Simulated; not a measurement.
**A computed series for VN: pressure series**

Take VN in the rock salt structure (space group Fm-3m, No. 225; a = 4.1029 Å; weakly magnetic (sensitive to the mesh)) as the base.

Cell and atoms are relaxed at each pressure.

Calculations: unnamed code, r2SCAN, PAW, cutoff 500 eV, scalar-relativistic without spin-orbit coupling.

Notes on the quantities. enthalpy: H = E + PV relative to the base's energy.

```tsv
case	shortest interatomic distance	enthalpy
base	2.051 Å	–
pressure −2 GPa	2.056 Å	-0.11 eV/atom
pressure −1 GPa	2.054 Å	-0.05 eV/atom
pressure 1.8 GPa	2.047 Å	+0.10 eV/atom
pressure 4.2 GPa	2.043 Å	+0.22 eV/atom
pressure 9 GPa	2.033 Å	+0.48 eV/atom
pressure 18 GPa	2.017 Å	+0.94 eV/atom
pressure 30 GPa	1.999 Å	+1.55 eV/atom
pressure 45 GPa	1.978 Å	+2.29 eV/atom
pressure 60 GPa	1.960 Å	+3.00 eV/atom
```

Other magnetic orders, which the real material may have, were not ruled out. Load acts through the strain it causes; cell and atoms are relaxed under it. Stability against distortions was not tested. No other phases were tried under pressure. Seeded moments were not kept for the base, pressure 18 GPa, pressure 30 GPa and pressure 45 GPa and more.
